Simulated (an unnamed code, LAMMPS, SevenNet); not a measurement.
# How well does each level of theory give the lattice constant a of spinel MgAl2O4?

Reference value: 8.074 Å (measured, 0 K, fit to 77–300 K taken to 0 K; as tabulated in Grimes and Al-Ajaj (1992), doi:10.1088/0953-8984/4/30/004).

```
level (code)                                 value (Å)  difference (%)
-------------------------------------------  ---------  --------------
ionic model pedone2006 (rigid ions, LAMMPS)      8.072           -0.02
SevenNet-l3i5 (SevenNet)                         8.171           +1.20
LDA (unnamed code)                                     8.023           -0.63
PBE (unnamed code)                                     8.169           +1.18
rVV10 (unnamed code)                                   8.175           +1.25
r²SCAN (unnamed code)                                  8.084           +0.12
HSE06 (unnamed code)                                   8.077           +0.04
```

Leaving aside ionic model pedone2006, which can be fitted to such values or carry a doubt: Nearest, and too close to rank with a margin of 0.33 % (twice that across the reference) picked here for doubts on the reference and the settings, and for zero-point motion: HSE06 (+0.04 %), r²SCAN (+0.12 %), LDA (-0.63 %). Farthest off: SevenNet-l3i5 (+1.20 %), PBE (+1.18 %), rVV10 (+1.25 %). Within 0.5 %: r²SCAN, HSE06. Of the first-principles levels, DFT without exact exchange (r²SCAN) would do here.

The reference is taken to 0 K but still includes zero-point motion, while the calculations are for a static lattice, so the differences are not the levels' errors alone. A static lattice is as a rule a little smaller than the measured one.  Cutoffs and k meshes differ between the levels. The unnamed code's density-functional and Hartree–Fock values are scalar-relativistic unless marked +SOC, with PAW data made under PBE.

Empirical potentials (ionic model pedone2006) are fitted to chosen data, which need not cover the solid at hand: agreement can be built in, and what lay outside the fit can be far off. Machine-learned potentials (SevenNet-l3i5) are trained on DFT data, which may include these solids.

Differences are worked out from the printed values.

The unnamed code is a quantum-chemistry and plane-wave program.
